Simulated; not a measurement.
The reference is Al$_{2}$Au (space group Fm-3m, No. 225; relaxed with 0.1 eV smearing).

```
CELL_PARAMETERS angstrom
      0.00000     3.03053     3.03053
      3.03053     0.00000     3.03053
      3.03053     3.03053     0.00000
ATOMIC_POSITIONS crystal
  Al 0.25000 0.25000 0.25000
  Al 0.75000 0.75000 0.75000
  Au 0.00000 0.00000 0.00000
```

Cartesian axes are those of the cell as printed.

All numbers come from PBE/PAW, no SOC.

The change: tensor shear ε_xy = +1.43 % (engineering shear γ = 0.0286), atoms relaxed at fixed cell.

Problem. Estimate the effect on the largest internal atomic displacement and stress.

Solution. The largest internal atomic displacement amounts to 0.027 Å; the stress (xx, yy, zz, yz, xz, xy; compression positive) amounts to (0.0, 0.0, 0.2, 0.0, 0.0, -1.4) GPa.

The cells carry an imposed strain or load. Stability against distortions was not tested.
